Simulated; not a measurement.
**Unnamed-code run on TaCu3Te4 (P-43m, 8 atoms in the cell): self-consistent single point**

Method of the run: LDA (PW92), default PAW files made with PBE (plane waves; the unnamed code).

Input as run:

Unnamed-code input:
```yaml
# TaCu3Te4
crystal:
  lattice:
    - [5.941931, 0.000000, 0.000000]
    - [0.000000, 5.941931, 0.000000]
    - [0.000000, 0.000000, 5.941931]
  atoms:
    - { symbol: Ta, position_ang: [0.000000, 0.000000, 0.000000] }
    - { symbol: Cu, position_ang: [0.000000, 2.970966, 0.000000] }
    - { symbol: Cu, position_ang: [2.970966, 0.000000, 0.000000] }
    - { symbol: Cu, position_ang: [0.000000, 0.000000, 2.970966] }
    - { symbol: Te, position_ang: [1.523986, 4.417945, 4.417945] }
    - { symbol: Te, position_ang: [4.417945, 4.417945, 1.523986] }
    - { symbol: Te, position_ang: [4.417945, 1.523986, 4.417945] }
    - { symbol: Te, position_ang: [1.523986, 1.523986, 1.523986] }
basis:
  ecutwfc: 420.0
kpoints:
  mp_grid: { grid: [4, 4, 4] }
hamiltonian:
  xc: lda
  pseudopotentials: { kind: paw }
scf:
  occupations: { method: fixed }
output:
  forces: true
  eigenvalues: true
  stress: true
```

Output, abridged:

```
WARN dft: RAYON_NUM_THREADS=1 ignored (pool sized by the plan → 1); use --threads N
Pseudopotentials: kind: paw
Pseudopotential: Ta, paw, valence charge 13
Pseudopotential: Cu, paw, valence charge 19
Pseudopotential: Te, paw, valence charge 16
Crystal: 8 atoms, lattice volume = 209.789 Å³
Basis set: ecut = 420 eV, 4067 PW (Γ)
Bands: 81, of which v1, the nominal top of the filled ones, is band 67 counted from 1 (66 counted from 0)
Symmetry: 24 space group operations
Space group: P-43m (ITA 215), of the structure as read, at distance tolerance 5.9e-5 Å
k-points: 10 of 64 (time reversal used)
PAW frozen core: Ta, regenerated for the run's functional, and the local potential with it
PAW frozen core: Cu, regenerated for the run's functional, and the local potential with it
PAW frozen core: Te, regenerated for the run's functional, and the local potential with it
Initial density: superposition of atomic densities (neutral atoms: chi_scale 0, normalization atom), corrected by the library's trained network
Initial wavefunctions: pseudopotential atomic-orbital guess
Eigensolver: davidson
Functional: x = slater, c = lda
SCF iter   1: F=—  HF=-56660.068013 eV  |F-HF|=—  |Δ(HF+E_count)|=         —  Δρ=9.44e-3  dr2=9.17e-2  ethr=1.77e-3  ⟨swp⟩=4.9  Hψ=2611  notcnv=0  defer=105
all-band conjugate gradients solve this SCF's bands
preconditioner: auto → Resta (q_TF=auto, 2.532 Å⁻¹)
SCF iter   2: F=—  HF=-56660.074209 eV  |F-HF|=—  |Δ(HF+E_count)|=   6.20e-3  Δρ=8.97e-3  dr2=1.30e-1  ethr=6.84e-5  ⟨swp⟩=2.2  Hψ=1637  notcnv=0  defer=118
SCF iter   3: F=—  HF=-56660.048762 eV  |F-HF|=—  |Δ(HF+E_count)|=   2.54e-2  Δρ=2.45e-3  dr2=4.81e-3  ethr=6.84e-5  ⟨swp⟩=2.0  Hψ=1012  notcnv=0  defer=116
SCF iter   4: F=—  HF=-56660.048127 eV  |F-HF|=—  |Δ(HF+E_count)|=   6.34e-4  Δρ=4.71e-4  dr2=2.40e-4  ethr=3.59e-6  ⟨swp⟩=2.0  Hψ=1004  notcnv=0  defer=119
SCF iter   5: F=—  HF=-56660.048159 eV  |F-HF|=—  |Δ(HF+E_count)|=   3.12e-5  Δρ=1.63e-4  dr2=4.80e-5  ethr=1.79e-7  ⟨swp⟩=2.0  Hψ=995  notcnv=0  defer=94
SCF iter   6: F=—  HF=-56660.048197 eV  |F-HF|=—  |Δ(HF+E_count)|=   3.85e-5  Δρ=3.84e-5  dr2=4.83e-6  ethr=3.58e-8  ⟨swp⟩=2.0  Hψ=976  notcnv=0  defer=86
SCF iter   7: F=—  HF=-56660.048198 eV  |F-HF|=—  |Δ(HF+E_count)|=   7.04e-7  Δρ=2.13e-5  dr2=1.08e-6  ethr=3.60e-9  ⟨swp⟩=2.0  Hψ=1018  notcnv=0  defer=87
SCF iter   8: F=-56660.048198 eV  HF=-56660.048198 eV  |F-HF|=4.13e-9  |Δ(HF+E_count)|=   5.18e-8  Δρ=2.88e-6  dr2=4.06e-8  ethr=7.46e-11  ⟨swp⟩=11.2  Hψ=4472  notcnv=0
SCF 1 converged in 8 iterations: F = -56660.048198 eV  dr2 = 4.06e-8
SCF converged after 8 iterations
Free energy (F): -56660.048198 eV
Harris-Foulkes:  -56660.048198 eV  (|F-HF|=4.13e-9)
Internal energy: -56660.048198 eV  (E = F + TS)
E sigma→0 (E₀):  -56660.048198 eV
Fermi energy:    9.009619 eV
--- Per-component energies (eV) ---
  E_band       = -2741.286913
  E_kinetic    = 1995.240238
  E_local      = -24475.179135  (includes V_loc(G=0)·N_el)
  E_nonlocal   = -2.160059
  E_hartree    = 11867.917339
  E_xc         = -976.694670
  E_vxc        = -966.627226  (∫ρ·V_xc dr)
  E_paw        = -30982.079779  (= ΣΔE_a)
  E_vpaw       = -3028.405789  (= ΣTr[D̂ρ^β])
  E_aug_tail   = 0.000111  (compensation charges beyond the density's cutoff)
  E_ewald      = -14091.414771
  E_core_change = 4.322528  (= ΣΔE_core)
  E_smearing   = -0.000000  (= −TS)
  E_closure    = -0.000000  (closes the sum)
  Σ components = -56660.048198   (vs F -56660.048198, Δ=0.00e0)
--- Forces (eV/Å), atoms counted from 1 ---
  atom   1  Ta    -0.00000000     0.00000000    -0.00000000
  atom   2  Cu     0.00000000    -0.00000000     0.00000000
  atom   3  Cu     0.00000000    -0.00000000    -0.00000000
  atom   4  Cu     0.00000000    -0.00000000    -0.00000000
  atom   5  Te    -0.10793811     0.10793811     0.10793811
  atom   6  Te     0.10793811     0.10793811    -0.10793811
  atom   7  Te     0.10793811    -0.10793811     0.10793811
  atom   8  Te    -0.10793811    -0.10793811    -0.10793811
  max |Σ_I F_I| component: 1.25e-16 eV/Å
--- Stress (GPa, compression-positive) ---
       -3.290244       0.000000       0.000000
        0.000000      -3.290244      -0.000000
       -0.000000      -0.000000      -3.290244
  P = ⅓ Tr σ = -3.2902 GPa (-32.902 kbar)
  The stress holds the Pulay correction. Without it, at fixed plane waves, as pw.x and ABINIT print it: P = -3.3347 GPa
--- Band table (eV; the first three rows and the last of 10) ---
  k-point 0: bands = ["-102.4253", "-102.4253", "-102.4253", "-60.2796", "-60.2796", "-60.2796", "-60.2382", "-60.2382", "-60.2382", "-60.2382", "-60.2382", "-60.2382", "-59.1348", "-27.4056", "-27.4056", "-27.4056", "-27.3939", "-27.3939", [...]
  k-point 1: bands = ["-102.4253", "-102.4253", "-102.4253", "-60.2796", "-60.2796", "-60.2796", "-60.2382", "-60.2382", "-60.2382", "-60.2382", "-60.2382", "-60.2382", "-59.1347", "-27.4062", "-27.4054", "-27.4054", "-27.3936", "-27.3934", [...]
  k-point 2: bands = ["-102.4253", "-102.4253", "-102.4253", "-60.2796", "-60.2796", "-60.2796", "-60.2382", "-60.2382", "-60.2382", "-60.2382", "-60.2382", "-60.2382", "-59.1347", "-27.4067", "-27.4052", "-27.4052", "-27.3931", "-27.3928", [...]
  k-point 9: bands = ["-102.4253", "-102.4253", "-102.4253", "-60.2798", "-60.2795", "-60.2795", "-60.2382", "-60.2382", "-60.2382", "-60.2382", "-60.2382", "-60.2382", "-59.1346", "-27.4057", "-27.4057", "-27.4057", "-27.3924", "-27.3924", [...]
```

The run converged in 8 iterations.

The starting cell comes from a database of computed structures (which also holds hypothetical and non-ambient phases and stackings), without a prior relaxation at this level. Its lattice was rescaled by up to half a per cent. Spin-orbit coupling is off. With a pressure of about -3 GPa the cell is away from its equilibrium volume at this level. The unnamed code's pressure includes its estimate of the finite-basis (Pulay) stress.
